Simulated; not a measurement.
Consider TiC in the rock salt structure (space group Fm-3m, No. 225; a = 4.293 Å; relaxed with 0.1 eV smearing). Axes: x, y, z lie along the cube axes.

Level of theory: PBEsol/PAW, no spin-orbit coupling.

Modification: every lattice vector is shortened by 1.24 %, atoms relaxed at fixed cell.

Question: Predict the stress tensor and what it implies for the stiffness.

Answer: Stress of the strained cell less that of the base (GPa, compression positive):
```
   10.8     0.0     0.0
    0.0    10.8     0.0
    0.0     0.0    10.8
```

Then B = −ΔP/(ΔV/V₀) with ΔV/V₀ = -0.0367 gives secant stiffness values (nonlinear terms included at this strain): B ≈ 293 GPa.

As a check, the harmonic strain energy ½ V₀ σ:ε is 12 meV/atom; the computed energy rise is 12 meV/atom.

No symmetry-breaking start was tried, so stability is untested. The final runs are not spin-polarised.
